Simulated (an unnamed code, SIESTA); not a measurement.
An unnamed-code input for a self-consistent single point of IrRh₃ (P1, 4 atoms in the cell) (DFT, LDA (PW92), plane waves, PAW files made with PBE):

Unnamed-code input:
```yaml
crystal:
  lattice:
    - [-1.906780, 1.906780, 3.819485]
    - [1.906780, -1.906780, 3.819485]
    - [1.906780, 1.906780, -3.819485]
  atoms:
    - { symbol: Ir, position: [-0.005617, -0.010400, -0.004413] }
    - { symbol: Rh, position: [0.758845, 0.240943, 0.501866] }
    - { symbol: Rh, position: [0.247227, 0.763606, 0.505413] }
    - { symbol: Rh, position: [0.499544, 0.505851, -0.002866] }
kpoints:
  mp_grid: { grid: [10, 10, 10] }
hamiltonian:
  xc: lda
  pseudopotentials: { paw: { folder: ./paw }, kind: paw }
scf:
  occupations: { method: gaussian, width: 0.136 }
output:
  forces: true
  eigenvalues: true
  stress: true
```

Give the SIESTA input for the same structure, mesh, smearing and functional.

This is the input that was run; spellings and numerical settings could be chosen otherwise.

```
# files in the folder: Ir.psml Rh.psml (PseudoDojo LDA standard)
SystemName  IrRh3
SystemLabel siesta

NumberOfAtoms                4
NumberOfSpecies              2
%block ChemicalSpeciesLabel
  1 77 Ir
  2 45 Rh
%endblock ChemicalSpeciesLabel
LatticeConstant              1.0 Bohr
%block LatticeVectors
    -3.603291980    3.603291980    7.217780587
     3.603291980   -3.603291980    7.217780587
     3.603291980    3.603291980   -7.217780587
%endblock LatticeVectors
AtomicCoordinatesFormat      ScaledCartesian
%block AtomicCoordinatesAndAtomicSpecies
    -0.033135873    0.001333218   -0.083755126  1
    -0.057782390    3.674521856    3.593891745  2
     3.681814919   -0.039513700    3.648010664  2
     0.012398928   -0.033052997    7.277406673  2
%endblock AtomicCoordinatesAndAtomicSpecies

XC.functional                LDA
XC.authors                   PW92
PAO.BasisSize                DZP
PAO.EnergyShift              0.01 Ry
MeshCutoff                   400 Ry
%block kgrid.MonkhorstPack
   10   0   0  0.0
    0  10   0  0.0
    0   0  10  0.0
%endblock kgrid.MonkhorstPack
OccupationFunction           MP
OccupationMPOrder            0
ElectronicTemperature        0.136 eV

MaxSCFIterations             150
SCF.Mixer.Method             Pulay
SCF.Mixer.Weight             0.25
SCF.Mixer.History            6
SCF.DM.Tolerance             1.0E-04
Diag.ParallelOverK           true
WriteForces                  true
```

Basis settings and potentials, where a program has them, do not carry over. This input uses DFT, LDA PW92, numerical atomic orbitals DZP, PseudoDojo LDA standard norm-conserving potentials (rewritten from UPF to PSML). LDA parametrisations can differ slightly between programs.

The starting cell comes from a database of computed structures (which also holds hypothetical and non-ambient phases and stackings), without a prior relaxation at this level. For this run, on top of that: atoms moved at random.
